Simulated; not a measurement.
Worked example: self-consistent single point of a (110) slab of Re (cut from a parent of space group no. 194; 16 atoms in the cell).

Method of the run: revPBE, PAW files made with PBE (plane waves).

```xyz
16
Lattice="4.3828 0.0000 0.0000 0.0000 4.6925 0.0000 0.0000 0.0000 25.6787" Properties=species:S:1:pos:R:3 pbc="T T T"
Re     3.2871     1.0702     8.0000
Re     1.0957     2.6344     8.0000
Re     3.2871     3.4165     9.3827
Re     1.0957     0.2881     9.3827
Re     3.2871     1.0702    10.7654
Re     1.0957     2.6344    10.7654
Re     3.2871     3.4165    12.1480
Re     1.0957     0.2881    12.1480
Re     3.2871     1.0702    13.5307
Re     1.0957     2.6344    13.5307
Re     3.2871     3.4165    14.9134
Re     1.0957     0.2881    14.9134
Re     3.2871     1.0702    16.2960
Re     1.0957     2.6344    16.2960
Re     3.2871     3.4165    17.6787
Re     1.0957     0.2881    17.6787
```

Reference input (self-consistent single point, DFT, revPBE, plane waves, PAW files made with PBE): basis.ecutwfc = 420 eV; kpoints.mp_grid.grid = 5 5 1; hamiltonian.xc = revpbe; hamiltonian.pseudopotentials = {kind: paw} (the program's default PAW files); scf.occupations.method = methfessel_paxton; scf.occupations.width = 0.136 eV; efield.axis = 3; efield.dipole_correction = true. This run's input differs from it in these lines:

Input:
```diff
@@ -24,3 +24,3 @@
 basis:
-  ecutwfc: 420.0 eV
+  ecutwfc: 295.0 eV
 kpoints:
```

Output, abridged:

```
SCF iter   1: F=—  HF=-174055.867841 eV  |F-HF|=—  |Δ(HF+E_count)|=         —  Δρ=5.39e-2  dr2=1.71e2  ethr=3.10e-3  p=-0.000 e·Å  D=-1.39e-10 V/Å  ΔV_dip=0.00 eV  dr2_dipole=4.07e-7  V_vac-E_F(+/−)=7.13/7.13 eV  ⟨swp⟩=9.1  Hψ=6263  notcnv=0
all-band conjugate gradients solve this SCF's bands
efield: sawtooth ramp at fractional position 0.9500 (placed from the atoms, in the widest stretch of the axis that holds none …
   [... lines left out ...]
SCF iter  11: F=—  HF=-174046.525788 eV  |F-HF|=—  |Δ(HF+E_count)|=   5.75e-7  S|Δr|=    0.00e0  Δρ=4.07e-6  dr2=1.70e-7  ethr=5.03e-10  p=0.000 e·Å  D=2.95e-6 V/Å  ΔV_dip=-0.00 eV  dr2_dipole=1.45e-13  V_vac-E_F(+/−)=4.40/4.40 eV  ⟨swp⟩=3.1  [...]
SCF iter  12: F=-174046.525788 eV  HF=-174046.525788 eV  |F-HF|=6.44e-8  |Δ(HF+E_count)|=   2.78e-7  S|Δr|=    0.00e0  Δρ=1.46e-6  dr2=2.23e-8  ethr=4.17e-11  p=0.000 e·Å  D=2.70e-6 V/Å  ΔV_dip=-0.00 eV  dr2_dipole=6.74e-11  V_vac-E_F(+/−)=4.40/4.40 [...]
SCF 1 converged in 12 iterations: F = -174046.525788 eV  dr2 = 2.23e-8
Stability not checked (fill_not_monotonic)
Free energy (F): -174046.525788 eV
Internal energy: -174046.519905 eV  (E = F + TS)
E sigma→0 (E₀):  -174046.524317 eV
Entropy (-TS):   -0.005883 eV (-0.368 meV/atom)
Fermi energy:    8.455403 eV
Dipole field:    D = 0.000009 V/Å  (p = 0.000028 e·Å, saw-weighted, corrected)
Work function:   Φ+ = 4.3958 eV   Φ− = 4.3961 eV
Levels:          The Fermi level and band energies are counted from a zero that moves with the ramp; work functions are not
--- Forces (eV/Å), atoms counted from 1 ---
   [... lines left out ...]
  atom  10  Re     0.00000000     0.25405736     0.18179417
  atom  11  Re     0.00000000     0.08678410     0.63495880
  atom  12  Re     0.00000000    -0.08678410     0.63495880
  atom  13  Re     0.00000000    -1.09670030     1.26429376
  atom  14  Re     0.00000000     1.09670030     1.26429376
  atom  15  Re     0.00000000     1.42179511    -0.77480326
  atom  16  Re     0.00000000    -1.42179511    -0.77480326
```

The run converged in 12 iterations. Against the reference run the free energy goes up by 84.1 meV/atom and the largest force moves little (1.669 to 1.674 eV/Å).

The starting cell comes from a database of computed structures (which also holds hypothetical and non-ambient phases and stackings), without a prior relaxation at this level. The slab is cut from that crystal, and its faces are unrelaxed. Its lattice was rescaled in the plane by a random factor within 2.5 % of one. Spin polarisation is off. Forces in this geometry exceed 1 eV/Å. The cutoff lies below the one recommended for these files.
